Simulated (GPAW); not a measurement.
# Converging the SCF threshold: Mo (Im-3m, 1 atom in the cell)

```
Mo
1.0
   -1.56713     1.56713     1.56713
    1.56713    -1.56713     1.56713
    1.56713     1.56713    -1.56713
Mo
1
Direct
  0.00000   0.00000   0.00000
```

Computed with LDA (Perdew-Wang 92), GPAW PAW datasets LDA (gpaw-data 1.0.1) (plane waves; GPAW).

Base settings: mode = pw; ecut = 550 eV; xc = LDA; kpts = 11 11 11; mesh shift (steps) = 0 0 0; occupations.name = fermi-dirac; occupations.width = 0.1 eV; nbands = -9; convergence.forces = 0.001 eV/Å; symmetry.symmorphic = false.

In this ladder: convergence.forces = default. Moved along: convergence.density, convergence.eigenstates.

The mesh stays at the base's, so the ladder's end is converged at best in this setting alone.

Only quantities that move along the ladder and can be compared are tabulated.

The count of work is k-points × plane waves × bands × iterations; it is no time. 

The starting cell has typed, rounded lattice constants, without a prior relaxation at this level. Its lattice was rescaled by up to half a per cent. Spin polarisation is off. In the base run, with a pressure of about -7 GPa the cell is away from its equilibrium volume at this level.

Steps (convergence.energy): 0.007 eV/electron; 0.0007 eV/electron; 7e-05 eV/electron; 7e-06 eV/electron; 7e-07 eV/electron; 7e-08 eV/electron; 7e-09 eV/electron; 7e-10 eV/electron; 7e-12 eV/electron; 7e-14 eV/electron.

What is the coarsest convergence.energy that holds the pressure within 0.1 GPa of the last step, with all finer ones?

7e-05 eV/electron, at 0.44 of the last step's count of work; the step before is off by 0.12 GPa.

```csv
convergence.energy,pressure (GPa),count of work / last
0.007 eV/electron,-6.86,0.33
0.0007 eV/electron,-6.75,0.37
7e-05 eV/electron,-6.87,0.44
7e-06 eV/electron,-6.87,0.44
7e-07 eV/electron,-6.87,0.44
7e-08 eV/electron,-6.87,0.48
7e-09 eV/electron,-6.87,0.48
7e-10 eV/electron,-6.87,0.67
7e-12 eV/electron,-6.87,0.85
7e-14 eV/electron,-6.87,1.0
```
